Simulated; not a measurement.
A dielectric-response calculation of CdTe (F-43m, 2 atoms in the cell) with the program.

Computed with PBE (plane waves, PAW).

```yaml
crystal:
  lattice:
    - [0.00000, 3.24972, 3.24972]
    - [3.24972, 0.00000, 3.24972]
    - [3.24972, 3.24972, 0.00000]
  atoms:
    - { symbol: Cd, position: [0.00000, 0.00000, 0.00000] }
    - { symbol: Te, position: [0.25000, 0.25000, 0.25000] }
```

Reference input (self-consistent single point, DFT, PBE, plane waves, default PAW files): basis.ecutwfc = 420 eV; kpoints.mp_grid.grid = 7 7 7; hamiltonian.xc = pbe; hamiltonian.pseudopotentials = {kind: paw} (the program's default PAW files); scf.occupations.method = fermi_dirac; scf.occupations.width = 0.05 eV. This run's input differs from it in these lines:

Input:
```diff
@@ -12,3 +12,3 @@
 kpoints:
-  mp_grid: { grid: [7, 7, 7] }
+  mp_grid: { grid: [10, 10, 10], shift: [0.5, 0.5, 0.5] }
 hamiltonian:
@@ -17,7 +17,4 @@
 scf:
-  occupations: { method: fermi_dirac, width: 0.05 }
-output:
-  forces: true
-  eigenvalues: true
-  stress: true
+  occupations: { method: fixed }
+dielectric: {}
```

Output, abridged:

```
SCF iter   1: F=—  HF=-15235.315662 eV  |F-HF|=—  |Δ(HF+E_count)|=         —  Δρ=1.48e-3  dr2=3.77e-3  ethr=1.77e-3  ⟨swp⟩=4.9  Hψ=23443  notcnv=0  defer=522
all-band conjugate gradients solve this SCF's bands
preconditioner: auto → none
SCF iter   2: F=—  HF=-15235.314849 eV  |F-HF|=—  |Δ(HF+E_count)|=   8.13e-4  Δρ=5.64e-4  dr2=2.26e-4  ethr=1.05e-5  ⟨swp⟩=3.0  Hψ=11843  notcnv=0  defer=547
   [... lines left out ...]
SCF iter   5: F=—  HF=-15235.314942 eV  |F-HF|=—  |Δ(HF+E_count)|=   6.15e-6  Δρ=2.07e-5  dr2=2.57e-7  ethr=1.53e-8  ⟨swp⟩=2.0  Hψ=8543  notcnv=0  defer=116
SCF iter   6: F=—  HF=-15235.314944 eV  |F-HF|=—  |Δ(HF+E_count)|=   2.83e-6  Δρ=2.41e-6  dr2=3.35e-9  ethr=7.13e-10  ⟨swp⟩=2.0  Hψ=8525  notcnv=0  defer=2
SCF iter   7: F=—  HF=-15235.314944 eV  |F-HF|=—  |Δ(HF+E_count)|=   1.45e-8  Δρ=5.85e-7  dr2=1.72e-10  ethr=9.30e-12  ⟨swp⟩=2.0  Hψ=8559  notcnv=0  defer=2
SCF iter   8: F=-15235.314944 eV  HF=-15235.314944 eV  |F-HF|=1.82e-12  |Δ(HF+E_count)|=  6.64e-10  Δρ=7.29e-8  dr2=2.13e-12  ethr=1.00e-12  ⟨swp⟩=5.3  Hψ=22013  notcnv=0
SCF 1 converged in 8 iterations: F = -15235.314944 eV  dr2 = 2.13e-12
DFPT response loops at Γ: preconditioner auto → none (the input reference at scf.mixing.eps_inf says where Resta's filter doesn't serve); β = 0.50 …
── the response to a field inside a basis, on 12×12×12 k-points: an SCF that follows is theirs, and a resumed run solves both again ──
Crystal: 2 atoms, lattice volume = 68.639 Å³
Bands: 19, of which v1, the nominal top of the filled ones, is band 18 counted from 1 (17 counted from 0)
k-points: 182
Initial density: handed on by an earlier stage of this run
Initial wavefunctions: pseudopotential atomic-orbital guess (no wavefunctions were taken with the density)
Eigensolver: Dense (182 Hₖ)
   [... lines left out ...]
Free energy (F): -15235.314944 eV
Fermi energy:    7.316070 eV
   [... lines left out ...]
        8.712122    -0.001458    -0.001458
       -0.001458     8.712122    -0.001458
       -0.001458    -0.001458     8.712122
  solved inside a basis spanned on kpoints, on 12×12×12 k-points transformed towards the longest dipole …
```

The run's two SCFs took 12 iterations in all, 8 of them in the first.

Summary of the result:
| Property | Value |
|---|---|
| Free energy E − TS (on the zero of these files) | -15235.3149 eV |
| Top of the valence band (on the code's own zero) | 7.32 eV |
| Gap on the k-point mesh | 1.06 eV |
| ε∞, ions clamped, response solved on 12×12×12 k-points in a basis spanned on the input's mesh (xx, yy, zz) | 8.71, 8.71, 8.71 |
| Born charges from the same response (mean of the diagonal, e) | Cd 2.20, Te -2.20 |

The starting cell has typed, rounded lattice constants, without a prior relaxation at this level. Its lattice was rescaled by up to half a per cent. Spin-orbit coupling is off. The shifted mesh does not hold Γ, so a gap read on it misses any band edge there.

The mesh has a lower symmetry than the crystal, so small forces and shears that the space group forbids can appear.

The small off-diagonal elements of ε∞ in the output (-0.001458) come from this lower symmetry of the mesh. In the cubic crystal they are zero.

Cost on one core of a shared machine: roughly 2 min.
